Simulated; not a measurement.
We consider antifluorite Na2Te, described by PBE (plane waves, PAW).

Total energies, extrapolated to zero smearing (they compare only within this program, potentials and cutoff):

```
system                       energy (eV/atom)
---------------------------  ----------------
antifluorite Na2Te, relaxed        -3318.5371
bcc Na                             -1486.4171
trigonal Te                        -6979.9592
```

Problem. Work out the formation enthalpy per atom.

Solution. ΔH_f ≈ ΔE = -3318.5371 − [2 × (-1486.4171) + 1 × (-6979.9592)]/3 = -0.939 eV/atom (0 K, no vibrations). The reference value is -1.156 ± 0.09 eV/atom (measured, 298 K, copied from a table, unchecked, no zero-point or thermal correction; as tabulated in Wang et al. (2021), doi:10.1038/s41598-021-94550-5), a difference of +0.217 eV/atom.

Spin–orbit coupling is left out; its size isn't shown.

The PAW data were made under PBE.

The program is a quantum-chemistry and plane-wave code.
